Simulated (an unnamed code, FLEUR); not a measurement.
A FLEUR input for a self-consistent single point of RePt (R-3m, 2 atoms in the cell) (DFT, PBEsol, all-electron FLAPW (FLEUR), scalar-relativistic valence):

Input of the input generator:

```
RePt
&input film=f /
1.3861898531 0.8003170848 4.5727270000
-1.3861898531 0.8003170848 4.5727270000
-0.0000000000 -1.6006341696 4.5727270000
1.8897261246
1.0 1.0 1.0

2
75 0.5000000000 0.5000000000 0.5000000000
78 0.0000000000 0.0000000000 0.0000000000

&comp jspins=1 /
&exco xctyp='PBEs' /
&kpt div1=15 div2=15 div3=15 /
&end /
```

```xml
<?xml version="1.0" encoding="UTF-8" standalone="no"?>
<fleurInput fleurInputVersion="0.39">
   <comment>
      RePt                                                                                                
   </comment>
   <calculationSetup>
      <cutoffs Kmax="4.1" Gmax="14.3" GmaxXC="14.3" numbands="0"/>
      <scfLoop itmax="60" minDistance="0.00001" maxIterBroyd="15" imix="Anderson" alpha="0.05" precondParam="0.0" spinf="2.0"/>
      <coreElectrons ctail="T" frcor="F" kcrel="0" coretail_lmax="0"/>
      <xcFunctional name="PBEs" relativisticCorrections="F"/>
      <magnetism jspins="1"/>
      <soc l_soc="F" theta="0.0" phi="0.0" spav="F"/>
      <expertModes spex="0" secvar="F"/>
      <geometryOptimization l_f="T" forcealpha="1.0" forcemix="BFGS" epsdisp="0.00001" epsforce="0.00001"/>
      <ldaU l_linMix="F" mixParam="0.05" spinf="1.0"/>
   </calculationSetup>
   <cell>
      <bzIntegration valenceElectrons="31.0" mode="hist" fermiSmearingEnergy="0.00499791">
         <kPointListSelection listName="default-1"/>
         <!-- k-points included here -->
         <xi:include xmlns:xi="http://www.w3.org/2001/XInclude" href="kpts.xml"> </xi:include>
      </bzIntegration>
      <!-- symmetry operations included here -->
      <xi:include xmlns:xi="http://www.w3.org/2001/XInclude" href="sym.xml"> </xi:include>
      <bulkLattice scale="1.0">
         <bravaisMatrix>
            <row-1>    2.6195191790585062     1.5123801031102735     8.6412016725637848</row-1>
            <row-2>   -2.6195191790585062     1.5123801031102735     8.6412016725637848</row-2>
            <row-3>    0.0000000000000000    -3.0247602062205470     8.6412016725637848</row-3>
         </bravaisMatrix>
      </bulkLattice>
   </cell>
   <atomSpecies>
      <species name="Rhenium (Re)" element="Re" atomicNumber="75">
         <mtSphere radius="2.44" gridPoints="843" logIncrement="0.016"/>
         <atomicCutoffs lmax="10" lnonsphr="8"/>
         <electronConfig flipSpins="F">
            <coreConfig>(1s1/2) (2s1/2) (2p1/2) (2p3/2) (3s1/2) (3p1/2) (3p3/2) (4s1/2) (3d3/2) (3d5/2) (4p1/2) (4p3/2) (4d3/2) (4d5/2) (4f5/2) (4f7/2)</coreConfig>
            <valenceConfig>(5s1/2) (5p1/2) (5p3/2) (6s1/2) (5d3/2) (5d5/2)</valenceConfig>
            <stateOccupation state="(5d3/2)" spinUp="1.0" spinDown="1.0"/>
            <stateOccupation state="(5d5/2)" spinUp="1.5" spinDown="1.5"/>
         </electronConfig>
         <energyParameters s="6" p="6" d="5" f="5"/>
         <lo type="SCLO" l="0" n="5" eDeriv="0"/>
         <lo type="SCLO" l="1" n="5" eDeriv="0"/>
      </species>
      <species name="Platinum (Pt)" element="Pt" atomicNumber="78">
         <mtSphere radius="2.44" gridPoints="843" logIncrement="0.016"/>
         <atomicCutoffs lmax="10" lnonsphr="8"/>
         <electronConfig flipSpins="F">
            <coreConfig>(1s1/2) (2s1/2) (2p1/2) (2p3/2) (3s1/2) (3p1/2) (3p3/2) (4s1/2) (3d3/2) (3d5/2) (4p1/2) (4p3/2) (5s1/2) (4d3/2) (4d5/2) (4f5/2) (4f7/2)</coreConfig>
            <valenceConfig>(5p1/2) (5p3/2) (6s1/2) (5d3/2) (5d5/2)</valenceConfig>
            <stateOccupation state="(6s1/2)" spinUp="0.5" spinDown="0.5"/>
            <stateOccupation state="(5d3/2)" spinUp="1.8" spinDown="1.8"/>
            <stateOccupation state="(5d5/2)" spinUp="2.7" spinDown="2.7"/>
         </electronConfig>
         <energyParameters s="6" p="6" d="5" f="5"/>
         <lo type="SCLO" l="1" n="5" eDeriv="0"/>
      </species>
   </atomSpecies>
   <atomGroups>
      <atomGroup species="Rhenium (Re)">
         <relPos label="                   1">1.000/2.000 1.000/2.000 1.000/2.000</relPos>
         <force calculate="T" relaxXYZ="TTT"/>
      </atomGroup>
      <atomGroup species="Platinum (Pt)">
         <relPos label="                   2">.0000000000 .0000000000 .0000000000</relPos>
         <force calculate="T" relaxXYZ="TTT"/>
      </atomGroup>
   </atomGroups>
   <output dos="F" band="F" slice="F">
      <checks vchk="F" cdinf="F"/>
      <bandDOS minEnergy="-.5*Htr" maxEnergy="0.5*Htr" sigma="0.015" storeEVData="T"/>
      <vacuumDOS vacdos="F" integ="F" star="F" nstars="0" locx1="0.0" locy1="0.0" locx2="0.0" locy2="0.0" nstm="0" tworkf="0.0"/>
      <unfoldingBand unfoldBand="F" supercellX="1" supercellY="1" supercellZ="1"/>
      <plotting iplot="0" polar="F">
         <plot TwoD="T" vec1="  1.0  0.0  0.0" vec2="  0.0  1.0  0.0" vec3="  0.0  0.0  1.0" zero="  0.0  0.0  0.0" file="plot"/>
      </plotting>
      <chargeDensitySlicing numkpt="0" minEigenval="0.0" maxEigenval="0.0" nnne="0" pallst="F"/>
      <specialOutput eonly="F"/>
      <magneticCircularDichroism mcd="F" energyLo="-10.0" energyUp="0.0"/>
   </output>
  <!-- We include the file relax.xml here to enable relaxations (see documentation) -->
  <xi:include xmlns:xi="http://www.w3.org/2001/XInclude" href="relax.xml"> <xi:fallback/> </xi:include>
</fleurInput>
```

Question: Translate this input to the unnamed code.

Answer: This is the input that was run; spellings and numerical settings could be chosen otherwise.

Unnamed-code input:
```yaml
# RePt
crystal:
  lattice:
    - [1.386190, 0.800317, 4.572727]
    - [-1.386190, 0.800317, 4.572727]
    - [0.000000, -1.600634, 4.572727]
  atoms:
    - { symbol: Re, position_ang: [0.000000, 0.000000, 6.859091] }
    - { symbol: Pt, position_ang: [0.000000, 0.000000, 0.000000] }
kpoints:
  mp_grid:
    grid: [15, 15, 15]
hamiltonian:
  xc: pbesol
  pseudopotentials:
    paw: { folder: ./paw }
    kind: paw
scf:
  occupations:
    method: fermi_dirac
    width: 0.136
output:
  forces: true
  eigenvalues: true
  stress: true
```

Basis, cutoffs, solver keys and any potentials are the target program's own. This input uses DFT, PBEsol, plane waves, PAW files made with PBE.

The starting cell comes from a database of computed structures (which also holds hypothetical and non-ambient phases and stackings), without a prior relaxation at this level.
